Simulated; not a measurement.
**How the cohesive energy of PbS (Cmcm, No. 63, 4 atoms in the cell; start mp-1018115; high-pressure phase) moves with the method**

No measured value is used here.

```json
[
 {"level (code)": "LDA", "value (eV/atom)": "4.34", "cell (Å³/atom)": "24.26"},
 {"level (code)": "PBE", "value (eV/atom)": "3.51", "cell (Å³/atom)": "27.55"},
 {"level (code)": "PBEsol", "value (eV/atom)": "3.88", "cell (Å³/atom)": "25.15"},
 {"level (code)": "PBE-D3(BJ)", "value (eV/atom)": "3.86", "cell (Å³/atom)": "25.51"},
 {"level (code)": "r²SCAN", "value (eV/atom)": "3.53", "cell (Å³/atom)": "26.70"},
 {"level (code)": "r²SCAN+rVV10", "value (eV/atom)": "___", "cell (Å³/atom)": "25.81"},
 {"level (code)": "HSE06", "value (eV/atom)": "___", "cell (Å³/atom)": "26.94"}
]
```

Q: Some entries are withheld; supply them.

A: 
- r²SCAN+rVV10, value (eV/atom): 3.74
- HSE06, value (eV/atom): 3.37

Free atoms are spin-polarised, in the lowest state found; at levels without +SOC their spin–orbit coupling is left out.  Density-functional levels without +SOC have no spin–orbit coupling, which shifts binding energies of heavy elements. LDA, PBE, PBEsol, PBE-D3(BJ), r²SCAN, r²SCAN+rVV10, HSE06: the relaxation could not lower the start's symmetry, so the cell can be a saddle point above a distorted one. Each level is taken at its own relaxed cell. At PBE-D3(BJ) the run warned that an interatomic distance lies near a switch of the dispersion term, which can move the cell. Cutoffs and k meshes differ between the levels. The program's density-functional and Hartree–Fock values are scalar-relativistic unless marked +SOC, with PAW data made under PBE.

A start named mp-… is a Materials Project structure, which need not be a measured phase.
